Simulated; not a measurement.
**Pressure series in Mg2Sn**

Start from Mg2Sn (space group Fm-3m, No. 225; a = 6.762 Å).

Cell and atoms are relaxed at each pressure.

Computed with r2SCAN (plane waves to 500 eV, PAW, no spin-orbit coupling).

Computed cases, in order: pressure −2 GPa; pressure −1 GPa; 0 GPa (base); pressure 1.8 GPa; pressure 4.2 GPa; pressure 9 GPa; pressure 18 GPa; pressure 30 GPa; pressure 45 GPa; pressure 60 GPa.

Question: Between which two neighbouring cases does the band gap open or close?

Answer: Between pressure 18 GPa (0.14 eV) and pressure 30 GPa (zero). The whole series: pressure −2 GPa: 0.11 eV; pressure −1 GPa: 0.16 eV; 0 GPa (base): 0.20 eV; pressure 1.8 GPa: 0.26 eV; pressure 4.2 GPa: 0.34 eV; pressure 9 GPa: 0.26 eV; pressure 18 GPa: 0.14 eV; pressure 30 GPa: zero; pressure 45 GPa: zero; pressure 60 GPa: zero.

Load acts through the strain it causes; cell and atoms are relaxed under it. No phonon test of stability was made. No other phases were tried under pressure.

The program is an electronic-structure code.
